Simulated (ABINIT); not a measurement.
## Convergence test for La₃Hf (Pm-3m, 4 atoms in the cell)

```yaml
crystal:
  lattice:
    - [5.11425, 0.00000, 0.00000]
    - [0.00000, 5.11425, 0.00000]
    - [0.00000, 0.00000, 5.11425]
  atoms:
    - { symbol: La, position: [0.00000, 0.50000, 0.50000] }
    - { symbol: La, position: [0.50000, 0.00000, 0.50000] }
    - { symbol: La, position: [0.50000, 0.50000, 0.00000] }
    - { symbol: Hf, position: [0.00000, 0.00000, 0.00000] }
```

Level of theory: PBEsol, norm-conserving pseudopotentials (PseudoDojo nc-sr-04 PBEsol standard) (plane waves; ABINIT).

The starting cell comes from a database of computed structures (which also holds hypothetical and non-ambient phases and stackings), without a prior relaxation at this level. Its lattice was rescaled by a random factor within 2.5 % of one. In the base run, with a pressure of about -4 GPa the cell is away from its equilibrium volume at this level.

Held fixed: pseudos = [La.upf, Hf.upf]; ecut = 55 Ha; occopt = 7; tsmear = 0.136 eV; ngkpt = 4 4 4; nshiftk = 1; shiftk = 0 0 0; potentials = PseudoDojo nc-sr-04 PBEsol standard; nband = 30; kptopt = 1; nstep = 80.

One setting was refined from run 1 to run 7; energies are per atom, relative to the last run.

```csv
run,ΔF (meV/atom),pressure (GPa),iterations
1,5.1,-3.82,6
2,1.41,-3.74,8
3,0.15,-3.57,11
4,0.00,-4.06,19
5,0.00,-4.03,22
6,0.00,-4.05,26
7,0.00,-4.04,33
```

**Question.** Which keyword was swept?

**Answer.** Several could match; the one computed here: toldfe, over 0.0037 Ha, 0.00037 Ha, 3.7e-05 Ha, 3.7e-06 Ha, 3.7e-07 Ha, 3.7e-08 Ha, 1e-09 Ha.
